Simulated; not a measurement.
# AlP under a change: uniaxial stress, 1 GPa tension along z

Consider AlP in the zinc blende structure (space group F-43m, No. 216; a = 5.507 Å). Axes: x, y, z lie along the cube axes.

One thing is altered: uniaxial stress, 1 GPa tension along z; all other stress components relax to zero.

Method: PBE/PAW, no spin-orbit coupling, earlier PAW set. Settings: 10×10×10 k-points, 0.05 eV Fermi–Dirac smearing.

The volume per atom grows by 0.08 Å³, from 20.88 Å³ to 20.96 Å³ and the space group changes from F-43m (No. 216) to I-4m2 (No. 119). The energy goes up by 0.7 meV/atom and the band gap drops by 0.04 eV to 1.59 eV. The gap character comes out as indirect, Γ → X and the smallest direct gap falls by 0.06 eV to 3.03 eV. The electron mass goes from 0.81 mₑ along k, 0.25 mₑ across (at X) to 0.82 mₑ along k, 0.26 mₑ across (at X) and the valence-band top at Γ (three highest levels, from the VBM) changes from 0.00, 0.00, 0.00 eV to 0.00, 0.00, -0.07 eV. The valley order (the lowest conduction-band minima on the path, energy above the VBM, named in the base's zone) goes from X along ⟨100⟩ 1.63 eV; L along ⟨111⟩ 2.72 eV; Γ 3.09 eV to X along [010] 1.59 eV; X along [001] 1.67 eV; L along [111] 2.68 eV; Γ 3.03 eV and the strain response (xx, yy, zz) is (−0.37, −0.37, +1.14) %.

Effective masses come from finite differences of ±0.01 Å⁻¹. Along k means along the line from Γ to the band edge. Stability under load was not tested beyond the relaxation. k-point labels follow each cell's own Brillouin zone.
